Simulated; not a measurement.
DFT, PBE, plane waves, the program's default PAW files: YGe (from the phase in space group 63, mp-9971), 4 atoms. Basis and mesh were picked for this test and aren't claimed converged.

```json
{
 "cell": "5.77, 5.77, 3.95 Å; 90, 90, 136.5°",
 "task": "single point",
 "k mesh": "4×4×4",
 "hamiltonian.xc": "pbe",
 "kind_of_files": "paw",
 "scf.occupations.method": "fermi_dirac",
 "scf.occupations.width": "0.05 eV",
 "output.forces": "true",
 "binding of workers (--pin)": "off",
 "k-point pools (--kpoint-pools)": "1",
 "memory maximum (--max-ram)": "8GiB",
 "accuracy": "medium (default)",
 "basis.precision": "auto (default)",
 "basis.xc_grid": "2 (default)",
 "scf.eigensolver.kind": "auto (default)",
 "scf.mixing.algorithm": "auto (default)",
 "scf.mixing.preconditioner": "auto (default)",
 "scf.convergence.dr2_threshold": "1e-07 (default)",
 "scf.lower_state_search": "light (default)",
 "k-points after symmetry": "21",
 "bands_at_the_start": "29",
 "electrons": "50",
 "plane waves at Γ": "1771",
 "cutoff (eV)": "420",
 "FFT grid": "40×40×27",
 "symmetry_operations": "8"
}
```

One run each. The counts of a restarted run leave out the earlier run.

All on 4 threads. Base settings, kept where nothing else is said: earlier_run = none (default) (scf.initial_density.chi_scale, scf.initial_density.normalization, checkpoint.read, checkpoint.density_extrapolation, kpoints.initial_grid not set). The settings tried:
- the base settings
- checkpoint.read = first.ck, earlier_run = first_atom_moved_ang=0.03 orbitals_saved=true, checkpoint.density_extrapolation = none
- checkpoint.read = first.ck, earlier_run = first_atom_moved_ang=0.03 orbitals_saved=false
- checkpoint.read = first.ck, earlier_run = first_atom_moved_ang=0.1 orbitals_saved=false, checkpoint.density_extrapolation = follow_atoms
- checkpoint.read = first.ck, earlier_run = first_atom_moved_ang=0 orbitals_saved=false scf.convergence.dr2_threshold=0.001
- checkpoint.read = first.ck, earlier_run = first_atom_moved_ang=0.3 orbitals_saved=false
- scf.initial_density.chi_scale = 0.1
- checkpoint.read = first.ck, earlier_run = first_atom_moved_ang=0 orbitals_saved=true scf.convergence.dr2_threshold=0.001
- checkpoint.read = first.ck, earlier_run = first_atom_moved_ang=0 orbitals_saved=false kpoints.mp_grid.grid=2×2×2
- scf.initial_density.chi_scale = 0, scf.initial_density.normalization = cell
- kpoints.initial_grid = auto
- checkpoint.read = first.ck, earlier_run = first_atom_moved_ang=0 orbitals_saved=false hamiltonian.xc=lda
- checkpoint.read = first.ck, earlier_run = first_atom_moved_ang=0.1 orbitals_saved=false, checkpoint.density_extrapolation = none
- checkpoint.read = first.ck, earlier_run = first_atom_moved_ang=0.1 orbitals_saved=false

Question: Which settings need the fewest SCF iterations (all cycles of the run, searches included), which the most, and do any fail to converge?

Answer: Fewest SCF iterations (all cycles of the run, searches included), with those close behind: checkpoint.read = first.ck, earlier_run = first_atom_moved_ang=0 orbitals_saved=false scf.convergence.dr2_threshold=0.001 (2); checkpoint.read = first.ck, earlier_run = first_atom_moved_ang=0 orbitals_saved=true scf.convergence.dr2_threshold=0.001 (2); checkpoint.read = first.ck, earlier_run = first_atom_moved_ang=0.03 orbitals_saved=false (4); checkpoint.read = first.ck, earlier_run = first_atom_moved_ang=0.1 orbitals_saved=false (5); checkpoint.read = first.ck, earlier_run = first_atom_moved_ang=0.1 orbitals_saved=false, checkpoint.density_extrapolation = follow_atoms (5). Most among those that reach the base run's result: kpoints.initial_grid = auto (14). All converged.

```json
[
 {"setting": "checkpoint.read = first.ck, earlier_run = first_atom_moved_ang=0 orbitals_saved=false scf.convergence.dr2_threshold=0.001", "SCF iterations (all cycles of the run, searches included)": "2", "applications of H to a band": "6170", "end": "converged"},
 {"setting": "checkpoint.read = first.ck, earlier_run = first_atom_moved_ang=0 orbitals_saved=true scf.convergence.dr2_threshold=0.001", "SCF iterations (all cycles of the run, searches included)": "2", "applications of H to a band": "4471", "end": "converged"},
 {"setting": "checkpoint.read = first.ck, earlier_run = first_atom_moved_ang=0.03 orbitals_saved=false", "SCF iterations (all cycles of the run, searches included)": "4", "applications of H to a band": "7876", "end": "converged"},
 {"setting": "checkpoint.read = first.ck, earlier_run = first_atom_moved_ang=0.1 orbitals_saved=false", "SCF iterations (all cycles of the run, searches included)": "5", "applications of H to a band": "8689", "end": "converged"},
 {"setting": "checkpoint.read = first.ck, earlier_run = first_atom_moved_ang=0.1 orbitals_saved=false, checkpoint.density_extrapolation = follow_atoms", "SCF iterations (all cycles of the run, searches included)": "5", "applications of H to a band": "8689", "end": "converged"},
 {"setting": "the base settings", "SCF iterations (all cycles of the run, searches included)": "6", "applications of H to a band": "9284", "end": "converged"},
 {"setting": "checkpoint.read = first.ck, earlier_run = first_atom_moved_ang=0.3 orbitals_saved=false", "SCF iterations (all cycles of the run, searches included)": "6", "applications of H to a band": "9463", "end": "converged"},
 {"setting": "checkpoint.read = first.ck, earlier_run = first_atom_moved_ang=0 orbitals_saved=false hamiltonian.xc=lda", "SCF iterations (all cycles of the run, searches included)": "6", "applications of H to a band": "9854", "end": "converged"},
 {"setting": "scf.initial_density.chi_scale = 0, scf.initial_density.normalization = cell", "SCF iterations (all cycles of the run, searches included)": "7", "applications of H to a band": "10135", "end": "converged"},
 {"setting": "checkpoint.read = first.ck, earlier_run = first_atom_moved_ang=0 orbitals_saved=false kpoints.mp_grid.grid=2×2×2", "SCF iterations (all cycles of the run, searches included)": "7", "applications of H to a band": "10059", "end": "converged"},
 {"setting": "scf.initial_density.chi_scale = 0.1", "SCF iterations (all cycles of the run, searches included)": "8", "applications of H to a band": "11938", "end": "converged"},
 {"setting": "checkpoint.read = first.ck, earlier_run = first_atom_moved_ang=0.03 orbitals_saved=true, checkpoint.density_extrapolation = none", "SCF iterations (all cycles of the run, searches included)": "8", "applications of H to a band": "11572", "end": "converged"},
 {"setting": "checkpoint.read = first.ck, earlier_run = first_atom_moved_ang=0.1 orbitals_saved=false, checkpoint.density_extrapolation = none", "SCF iterations (all cycles of the run, searches included)": "9", "applications of H to a band": "13508", "end": "converged"},
 {"setting": "kpoints.initial_grid = auto", "SCF iterations (all cycles of the run, searches included)": "14", "applications of H to a band": "12677", "end": "converged"}
]
```

Keys are those of the program.
